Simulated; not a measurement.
Cubic perovskite CsPbCl3 (cubic high-temperature phase): PBE at its full settings (plane-wave cutoff 520 eV, 6×6×6 k mesh, Fermi–Dirac smearing 0.01 eV, scalar-relativistic PAW data made under PBE) and at cheaper ones, in a cell of 5 atoms with Γ-centred meshes.

```
level and setting                              equilibrium lattice constant a (Å)  bulk modulus (GPa)
---------------------------------------------  ----------------------------------  ------------------
PBE                                                                5.736                21.8
PBE (300 eV cutoff)                                                5.734                21.3
PBE (Γ point alone)                                                5.501                32.7
PBE (2×2×2 k mesh)                                                 5.821                20.9
PBE (4×4×4 k mesh)                                                 5.741                21.9
PBE (6×6×6 k mesh)                                                 5.736                21.8
PBE (Fermi-Dirac smearing of 0.3 eV)                               5.735                21.7
```

Largest shifts from the full settings: lattice constant a -4.10 % (PBE (Γ point alone)); bulk modulus +50 % (PBE (Γ point alone)).

Caveats: the relaxation could not lower the start's symmetry, so the cell can be a saddle point above a distorted one (PBE, PBE (300 eV cutoff), PBE (Γ point alone), PBE (2×2×2 k mesh), PBE (4×4×4 k mesh), PBE (6×6×6 k mesh) and 1 more). The program's density-functional and Hartree–Fock values are scalar-relativistic unless marked +SOC, with PAW data made under PBE.

Run with cheap settings on purpose, which may leave them unconverged: PBE (2×2×2 k mesh), PBE (300 eV cutoff), PBE (4×4×4 k mesh), PBE (Fermi-Dirac smearing of 0.3 eV), PBE (Γ point alone).

The program is an electronic-structure code.
